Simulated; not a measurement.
Base system: WO3 (space group P4/nmm, No. 129; a = 5.343 Å, c = 4.015 Å).

Structures relaxed with PBE (plane waves to 420 eV, PAW, no spin-orbit coupling).

Base:

Simulated powder pattern, Co Kα, λ = 1.79026 Å (kinematic, ideal powder, no thermal factors, no anomalous dispersion; the 14 strongest lines at most, above 2 %, up to 2θ = 90°):

```tsv
2θ (°)	I/Imax (%)	hkl
25.76	49	(001)
27.41	100	(110)
32.39	19	(101)
37.97	49	(111)
39.15	28	(200)
47.46	17	(201)
51.69	11	(211)
56.57	19	(220)
56.89	14	(102)
60.65	11	(112)
63.16	17	(221)
63.98	20	(310)
70.17	19	(311)
71.23	15	(212)
```

Perturbation: an isotropic linear strain of +1.72 %; the atoms relax in the strained cell.

Q: Where do the lines fall after the change?

A: 
Simulated powder pattern, Co Kα, λ = 1.79026 Å (kinematic, ideal powder, no thermal factors, no anomalous dispersion; the 14 strongest lines at most, above 2 %, up to 2θ = 90°):

```csv
2θ (°),I/Imax (%),hkl
25.32,50,(001)
26.94,100,(110)
31.82,17,(101)
37.30,50,(111)
38.47,28,(200)
46.61,18,(201)
50.75,9.9,(211)
55.53,19,(220)
55.84,12,(102)
59.52,12,(112)
61.97,18,(221)
62.78,20,(310)
68.81,20,(311)
69.85,13,(212)
```

The indices refer to the base's conventional cell; one index is shown for lines that coincide.

Stability against distortions was not tested.

The program is a quantum-chemistry and plane-wave code.
